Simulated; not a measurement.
# ZnSe: response to strain

Consider ZnSe in the zinc blende structure (space group F-43m, No. 216; a = 5.633 Å).

Strains are applied to the cell and any free atomic positions relax.

The values are results of PBEsol (PAW, spin-orbit coupling left out), not measurements.

```
isotropic strain (%)  pressure (GPa)
--------------------  --------------
-2                               4.5
-1.5                             3.3
0                                0.0
0.5                             -0.9
1                                  ?
1.5                             -2.6
2                               -3.4
2.5                             -4.1
3                               -4.7
```

Question: Fit P = P₀ − Bδ + Cδ² with δ = (1 + ε)³ − 1 to the rows shown and predict the withheld row.

Answer: Least squares on the printed values gives P₀ = 0.0 GPa, B = 66.1 GPa, C = 162 GPa (largest residual 0.0 GPa); this predicts -1.8 GPa, and the run gives -1.8 GPa, in agreement.

No phonon test of stability was made.
